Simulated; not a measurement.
System: PbF4 (I4/mmm, No. 139). Method: r²SCAN+rVV10 (plane waves, PAW).

Run with plane-wave cutoff 500 eV, 14×14×14 k mesh, Fermi–Dirac smearing 0.05 eV, scalar-relativistic PAW data made under PBE.

Cell (relaxed at this level):

```yaml
crystal:
  lattice:
    - [-2.13806, 2.13806, 3.85950]
    - [2.13806, -2.13806, 3.85950]
    - [2.13806, 2.13806, -3.85950]
  atoms:
    - { symbol: F, position: [0.25548, 0.25548, 0.00000] }
    - { symbol: F, position: [0.74452, 0.74452, 0.00000] }
    - { symbol: F, position: [0.50000, 0.00000, 0.50000] }
    - { symbol: F, position: [0.00000, 0.50000, 0.50000] }
    - { symbol: Pb, position: [0.00000, 0.00000, 0.00000] }
```

### Question
Give the computed band gap.

### Answer

- band gap = 2.68 eV (on the SCF k mesh)

Spin–orbit coupling is not included; with these elements it can move the gap by several tenths of an eV or more.

Computed values are for the static lattice.

The program is a first-principles code.
